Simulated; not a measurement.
Base system: ZrC in the rock salt structure (space group Fm-3m, No. 225; relaxed with 0.1 eV smearing).

```xyz
2
Lattice="0.0000 2.3544 2.3544 2.3544 0.0000 2.3544 2.3544 2.3544 0.0000" Properties=species:S:1:pos:R:3 pbc="T T T"
Zr     0.0000     0.0000     0.0000
C      2.3544     2.3544     2.3544
```

Cartesian axes are those of the cell as printed.

Method: PBE/PAW, no spin-orbit coupling.

The change: a pure shear with ε_xy = ε_yx = 0.0114, atoms relaxed at fixed cell.

**Question.** Predict the stress tensor and what it implies for the stiffness.

**Answer.** Stress of the strained cell less that of the base (GPa, compression positive):
```
    0.0    -3.5     0.0
   -3.5     0.0     0.0
    0.0     0.0     0.0
```

Then −Δσ/γ with γ = 2ε = 0.0228 gives relaxed-ion elastic constants: C66 ≈ 153 GPa.

Stability against distortions was not tested. The final runs are not spin-polarised.
